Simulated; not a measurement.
Formation energy of the localised charge states of N_O+V_O in metastable polar orthorhombic ZrO2 (start: the O(2) site; O(1) 2.56 Å away; 96-site cell, 2×2×2 shifted sampling) against the Fermi level, Zr-rich (Δμ(O) = -5.09 eV, Δμ(N) = -3.46 eV, bounded by rock-salt ZrN; only phases computed here count, gases as isolated molecules at 0 K). Level of theory: PBE, PAW (plane waves to 420 eV).

Charges with a result: +1, 0. Others weren't obtained, and one of them could lie lower, also by skipping a charge.

Set-up: 96-site cell; 2×2×2 shifted k-points; charged states image-corrected; energies good to tenths of an eV; flagged in the runs: a host whose relaxation on this sampling wasn't shown to rest, a strain field that reaches the edge of the cell.

```csv
E_F − E_VBM (eV),q = +1,q = 0
0.00,-0.94,1.95
0.42,-0.52,1.95
0.85,-0.09,1.95
1.27,0.33,1.95
1.70,0.76,1.95
2.12,1.18,1.95
2.55,1.61,1.95
2.98,2.03,1.95
3.40,2.46,1.95
```

Crossings of the lowest lines: (+1/0) at 2.89 eV.
